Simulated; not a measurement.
## The clean (110) surface of bcc Ta, 2x2 cell

Method: PBE (plane waves to 420 eV, PAW).

Set-up: 16 atoms, 6.8 Å thick at the start (thin: gaps and levels are the slab's own); mesh 5x5x1; 0.1 eV smearing; dipole correction on; 8 atoms held, the rest free, started from already relaxed positions; symmetry of the start imposed; no spin, no spin-orbit, no U.

| Quantity | Result |
|---|---|
| work function of the top face | 4.77 eV |
| cost | roughly 80 core-seconds |
